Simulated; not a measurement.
KZnF3: finite-temperature simulation (570 K)

System: KZnF3 (cubic perovskite), cell K8Zn8F24, with the crystal as the starting point [in the run: it stayed crystalline; mean temperature 570 K (target 570 K); density 3.65 g/cm³, volume +11 % from the start crystal's, which was set up at a = 4.05 Å, so this isn't thermal expansion alone].

These are PBE (plane waves, PAW) values and carry that method's errors.

```json
{
 "number_of_atoms": "40",
 "time_step": "1.5 fs; target pressure 0 GPa",
 "sampled_time": "5.0 ps (NVE); in preparation the cell's shape was held",
 "plane_wave_cutoff": "420 eV",
 "k-points": "Γ only",
 "Fermi-Dirac width": "0.049 eV",
 "spin": "not polarised; no spin-orbit coupling"
}
```

| Item | Result |
|---|---|
| mean temperature | 570 ± 1 K |
| mean pressure | -0.16 ± 0.04 GPa |
| volume per atom | 14.7 Å³ |
| density | 3.65 g/cm³ |
| first peak of g(F-F) | 2.94 Å, height 4.3 |
| first peak of g(F-Zn) | 2.07 Å, height 8.3 |
| first minimum of g(F-Zn) | near 3.1 Å (within a stretch where g is nil) |
| coordination of F (bonds up to F-Zn 3.06 Å) | 2.00 (2-fold 100 %) |
| coordination of Zn (bonds up to F-Zn 3.06 Å) | 6.00 (6-fold 100 %) |
| Zn-F-Zn angle | mean 166°, spread 7°, most frequent near 170° |
| F-Zn-F angle | mean 106°, spread 33°, most frequent near 88° |
| state | no diffusion is seen within 5.0 ps, and the crystal keeps its order |
| mean vibrational (phonon) frequency | 5.8 THz |
| list of vibrational (phonon) peaks (above a quarter of the tallest; of peaks within two resolution widths the taller alone) | 2.7, 5.1, 7.1 THz (resolution 0.5 THz) |
| Kohn-Sham gap at the supercell's Γ point, along the run | mean 3.37 eV, spread 0.12, from 2.77 to 3.61 eV |

Preparation at the same level, by Langevin dynamics: warm 0.06 ps from 1140 K down to 570 K; settle 0.76 ps at 570 K, volume free; hold 0.18 ps at 570 K. A crystal that survives a few picoseconds in a small periodic cell needn't be the stable phase at this temperature. On the run's last frame a denser k-mesh moved the forces by 0.007 eV/Å rms, the static pressure by 0.02 GPa and the free energy by 0 meV/atom, which is about how far such values are converged. Warnings of the run: stress scf threshold loose, symmetry auto disabled.

The cell is small and the run short, so the averages carry size and sampling errors.
